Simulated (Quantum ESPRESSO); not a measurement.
Sensitivity of a calculation on PdF₃ (R-3c, 8 atoms in the cell) to its settings

```
PdF3
1.0
    2.50435     1.44589     4.70591
   -2.50435     1.44589     4.70591
    0.00000    -2.89177     4.70591
F Pd
6 2
Direct
  0.41700   0.08300   0.75000
  0.75000   0.41700   0.08300
  0.08300   0.75000   0.41700
  0.58300   0.91700   0.25000
  0.25000   0.58300   0.91700
  0.91700   0.25000   0.58300
  0.50000   0.50000   0.50000
  0.00000   0.00000   0.00000
```

Base run A: PBEsol, GBRV 1.5 ultrasoft (PBESOL) pseudopotentials run with Quantum ESPRESSO, self-consistent single point.

Its settings: ecutwfc = 40 Ry; ecutrho = 320 Ry; occupations = smearing; smearing = methfessel-paxton; degauss = 0.019992 Ry; potentials = {F: f_pbesol_v1.4.uspp.F.UPF, Pd: pd_pbesol_v1.4.uspp.F.UPF}; K_POINTS = automatic 7 7 7 0 0 0; conv_thr = 1e-09 Ry.

The starting cell comes from a database of published, mostly measured structures (it also holds non-ambient and calculated ones), without a prior relaxation at this level. Spin polarisation is off, although PdF₃ is magnetic, so all runs describe a non-magnetic state and not the ground state. In the base run, with a pressure of about -4 GPa the cell is away from its equilibrium volume at this level.

ΔF is the free energy per atom less that of run A. A dash stands where there is no value to compare (another energy zero or no entropy term, no result, no spin, no clean gap, or a mesh too coarse for one). Total energies depend on the potentials, the functional and any Hubbard or dispersion term, so they are compared only between runs that share all of them.

Runs:
- B: K_POINTS: automatic 7 7 7 0 0 0 → automatic 6 6 6 0 0 0
- C: 2 x 1 x 1 supercell, mesh divided and rounded up; K_POINTS: automatic 7 7 7 0 0 0 → automatic 4 7 7 0 0 0
- D: degauss: 0.019992 Ry → 0.000146997 Ry
- E: ecutwfc: 40 Ry → 46 Ry; ecutrho: 320 Ry → 368 Ry
- F: nosym: default → true
- G: pseudopotentials: {F: f_pbesol_v1.4.uspp.F.UPF, Pd: pd_pbesol_v1.4.uspp.F.UPF} → {F: f_pbe_v1.4.uspp.F.UPF, Pd: pd_pbe_v1.4.uspp.F.UPF}; input_dft: default → vdw-df-cx [vdW-DF-cx]
- H: conv_thr: 1e-09 Ry → 7.3e-10 Ry
- I: ecutrho: 320 Ry → 200 Ry
- J: nosym: default → true; noinv: default → true
- K: mixing_beta: default → 0.5

```csv
run,ΔF (meV/atom),pressure (GPa),largest force (eV/Å),k-points,valence electrons
A,0.00,-4.49,0.432,44,74
B,-0.24,-4.49,0.432,32,74
C,-0.01,-4.49,0.432,99,148
D,1.16,-4.57,0.446,44,74
E,-3.5,-4.14,0.433,44,74
F,0.00,-4.49,0.432,172,74
G,–,-2.80,0.296,44,74
H,0.00,-4.49,0.432,44,74
I,0.03,-4.49,0.433,44,74
J,0.00,-4.49,0.432,343,74
K,0.00,-4.49,0.432,44,74
```

Run D against A: The free energy goes up by 1.2 meV/atom, the pressure moves little (-4.49 to -4.57 GPa) and the largest force goes from 0.432 to 0.446 eV/Å. With so narrow a smearing, a partly filled band needs a much denser k-mesh, so part of these shifts may be mesh error.

Run E against A: The free energy drops by 3.5 meV/atom, the pressure goes from -4.49 to -4.14 GPa and the largest force moves little (0.432 to 0.433 eV/Å).
